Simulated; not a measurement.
Take BaTiO$_{3}$ in the cubic perovskite structure (space group Pm-3m, No. 221; a = 3.9699 Å) as the base.

Perturbation: F takes the place of O on all its sites, then cell and atoms are relaxed.

Levels (PAW): PBEsol (420 eV, scalar-relativistic without spin-orbit coupling); r2SCAN (500 eV, no spin-orbit coupling).

The geometry is relaxed with PBEsol.

```
Quantity                           Result
--------------------------  -------------
PBEsol magnetic state       ferromagnetic
PBEsol pressure                   0.0 GPa
PBEsol largest site moment        1.48 μB
```

Task: What does r2SCAN give at this geometry for the magnetic state, pressure and largest site moment?

Result: The magnetic state remains ferromagnetic; the pressure goes from zero to 1.7 GPa; the largest site moment goes up by 0.11 μB (1.48 μB → 1.59 μB).

The magnetic state is the one reached from the starting moments; the real material's order can differ, and small cells can't hold many antiferromagnetic ones. Single points use the geometry relaxed with PBEsol. Their cutoffs differ, which shifts pressures a little. No phonon test of stability was made. As relaxed here, BaTiF3 is a hypothetical phase, not in the database extracts checked. No Hubbard U is applied, and correlation can decide whether such a compound is a metal. Spin-polarised in the final run: PBEsol BaTiF3 and r2SCAN BaTiF3; the other runs are not. Many cubic perovskites are stable only at high temperature; tilts and polar distortions were not tested. This is not the structure that BaTiO3 has at room temperature and ambient pressure.
